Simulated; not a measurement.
**Response to strain in ZrN**

Consider ZrN in the rock salt structure (space group Fm-3m, No. 225; a = 4.596 Å; relaxed with 0.1 eV smearing). Axes: x, y, z lie along the cube axes.

Strains are applied to the cell and any free atomic positions relax; under biaxial strain the out-of-plane vector relaxes too.

Calculations: Kohn–Sham DFT with the PBE functional, run with PAW and 420 eV plane waves, no spin-orbit coupling, earlier PAW set.

Notes on the quantities. energy relative to the base: free energy F; pressure: mean of the normal stresses, compression positive.

| variant | energy relative to the base | space group | pressure | shortest interatomic distance |
|---|---|---|---|---|
| base | 0 meV/atom | Fm-3m (No. 225) | 0.0 GPa | 2.298 Å |
| biaxial strain +0.84 %, plane normal [001], relaxed out of plane | +3.1 meV/atom | I4/mmm (No. 139) | -3.1 GPa | 2.290 Å |
| isotropic strain −4.79 % | +0.229 eV/atom | Fm-3m (No. 225) | 50.2 GPa | 2.188 Å |
| isotropic strain +1.47 % | +17 meV/atom | Fm-3m (No. 225) | -9.9 GPa | 2.332 Å |
| isotropic strain +2.01 % | … | Fm-3m (No. 225) | … | 2.344 Å |
| uniaxial strain ε_xx = +0.51 % | +0.5 meV/atom | I4/mmm (No. 139) | -1.2 GPa | 2.298 Å |
| uniaxial strain ε_yy = +2.16 % | +8.5 meV/atom | I4/mmm (No. 139) | -4.8 GPa | 2.298 Å |
| uniaxial strain ε_zz = +4.32 % | +31 meV/atom | I4/mmm (No. 139) | -8.7 GPa | 2.298 Å |
| tensor shear ε_xz = −0.67 % | +0.8 meV/atom | Immm (No. 71) | 0.0 GPa | 2.298 Å |

Question: Complete the table.

Answer: 
- isotropic strain +2.01 %, energy relative to the base: +32 meV/atom
- isotropic strain +2.01 %, pressure: -13.0 GPa

Whether these cells are dynamically stable was not tested. The final runs are not spin-polarised. An odd electron count without spin: ZrN.
